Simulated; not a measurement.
**Response to strain in Ir**

Consider Ir in the fcc (Cu type) structure (space group Fm-3m, No. 225; a = 3.845 Å; relaxed with 0.1 eV smearing). Axes: x, y, z lie along the cube axes.

Strains are applied to the cell and any free atomic positions relax.

Computed with DFT with r2SCAN, PAW potentials and a 500 eV plane-wave cutoff, no spin-orbit coupling.

Candidates:
(a) uniaxial strain ε_zz = −3.00 %
(b) uniaxial strain ε_zz = −0.50 %
(c) uniaxial strain ε_zz = −1.00 %
(d) uniaxial strain ε_zz = −2.00 %
(e) uniaxial strain ε_zz = −1.50 %

Notes on the quantities. energy relative to the base: free energy F.

**Question.** Order them by energy relative to the base, highest first.

**Answer.** (a) uniaxial strain ε_zz = −3.00 % (+27 meV/atom), (d) uniaxial strain ε_zz = −2.00 % (+12 meV/atom), (e) uniaxial strain ε_zz = −1.50 % (+6.5 meV/atom), (c) uniaxial strain ε_zz = −1.00 % (+2.9 meV/atom), (b) uniaxial strain ε_zz = −0.50 % (+0.7 meV/atom)

No phonon test of stability was made. The final runs are not spin-polarised.
